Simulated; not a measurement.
The reference is Ge (space group R-3, No. 148; a = 9.851 Å, c = 5.856 Å (hexagonal axes); a cell from a computed database, its experimental status unchecked).

Method: PBEsol, PAW, 420 eV (spin-orbit coupling left out).

Base values:

| Property | Result |
|---|---|
| Volume per atom | 20.50 Å³ |
| Band gap | zero |

The change: full substitution Ge → Ru; the structure is relaxed again.

Q: Predict the new volume per atom and band gap.

A: The volume per atom decreases by 6.87 Å³, from 20.50 Å³ to 13.63 Å³; the band gap remains zero.

No phonon test of stability was made. As relaxed here, Ru is a hypothetical phase, not in the database extracts checked. All final runs are without spin polarisation. Ru (to R-3c) changed shape or symmetry markedly on relaxing and may have left the parent's structure type. This is not the structure that Ge has at room temperature and ambient pressure.
